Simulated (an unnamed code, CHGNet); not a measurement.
For TaN (P-62m, No. 189), the machine-learned potential CHGNet-r²SCAN (trained on r²SCAN data) gives:

| Item | Result |
|---|---|
| lattice constant a | 5.207 Å |
| c axis length | 2.914 Å |

What does r²SCAN (unnamed code, plane waves, PAW) give for the same quantities?


- lattice constant a: 5.202 Å (drops by 0.1 %)
- lattice parameter c: 2.908 Å (falls by 0.2 %)

Changes are worked out from the printed values.

Unless a cell is named, each level is at its own relaxed cell (CHGNet-r²SCAN 11.40, r²SCAN 11.36 Å³/atom).

Levels without +SOC leave out spin–orbit coupling, which shifts energies and cells of such heavy elements.

The unnamed code's density-functional and Hartree–Fock values are scalar-relativistic unless marked +SOC, with PAW data made under PBE.
